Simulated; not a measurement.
SiC under load (space group I-4m2), PBE with spin-orbit coupling, rigid bands. Condition of this run: biaxial stress in (001) of 15 GPa (compression positive) (the target of the relaxation). Band gap 1.03 eV, N_c = 9.80e18 cm⁻³ and N_v = 1.16e20 cm⁻³ at 300 K, conductivity masses along x (a = (0.00, 2.11, 2.22) Å; b = (2.11, 0.00, 2.22) Å; c = (2.11, 2.11, 0.00) Å) of 0.335 mₑ (electrons) and 0.519 mₑ (holes). Take k_BT = 0.02585 eV.

Task: What built-in voltage has an abrupt junction with N_A = 1e16 and N_D = 1e18 cm⁻³, all dopants ionised?

Result: V_bi = E_g/e − (k_BT/e) ln(N_c N_v/(N_A N_D)) = 1.03 − 0.02585 × 11.64 = 0.73 V, for the computed gap.

Task: Find the intrinsic carrier density and the intrinsic Fermi level.

Result: n_i = √(N_c N_v) exp(−E_g/2k_BT) = 3.37e19 × exp(−19.92) = 7.5e10 cm⁻³. The level lies (k_BT/2) ln(N_v/N_c) = 32 meV from mid-gap (positive towards the conduction band). Each 0.1 eV added to the gap lowers n_i by a factor of 6.9.

Task: What thermal injection velocity √(2k_BT/πm) limits a ballistic channel along the direction named?

Result: 9.30e6 cm/s for electrons and 7.47e6 cm/s for holes, a ratio of √(m_h/m_e) = 1.24, for dilute carriers.

Rigid bands with the computed gap; masses take one relaxation time for all states. Geometry: cell and atoms relaxed with PBEsol.
